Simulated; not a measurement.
Start from BAs in the zinc blende structure (space group F-43m, No. 216; a = 4.8094 Å).

(Cell as relaxed with PBE.)

Levels (PAW, earlier PAW set): PBE (420 eV, no spin-orbit coupling); r2SCAN (500 eV, no spin-orbit coupling).

Each level relaxes its own structure.

```csv
base,PBE,r2SCAN
volume per atom,13.91 Å³,13.67 Å³
lattice parameter a,4.809 Å,4.783 Å
band gap,1.21 eV,1.38 eV
```

The change: a hydrostatic pressure of 0.7 GPa.

| quantity | PBE | r2SCAN |
|---|---|---|
| hole mass (degenerate bands, along [100]) | 0.22, 0.24, 0.24 mₑ (at Γ) | ? |
| shift of the gap caused by the change | -0.01 eV | ? |
| smallest direct gap | 3.26 eV | ? |
| gap character | indirect, Γ → Γ–X (82 % along) | ? |
| volume per atom | 13.83 Å³ | ? |

What does r2SCAN give?


- hole mass (degenerate bands, along [100]), r2SCAN: 0.22 mₑ (at Γ)
- shift of the gap caused by the change, r2SCAN: 0.00 eV
- smallest direct gap, r2SCAN: 3.44 eV
- gap character, r2SCAN: indirect, Γ → Γ–X (76 % along)
- volume per atom, r2SCAN: 13.61 Å³

PBE's smallest direct gap lies 0.18 eV below r2SCAN's; PBE's volume per atom lies 0.225 Å³ above r2SCAN's (1.7 %); the two agree on the gap character. Neither level is exact; r2SCAN is the comparison here, not a measurement.

Load acts through the strain it causes; cell and atoms are relaxed under it. Effective masses come from finite differences of ±0.01 Å⁻¹. Stability against distortions was not tested.
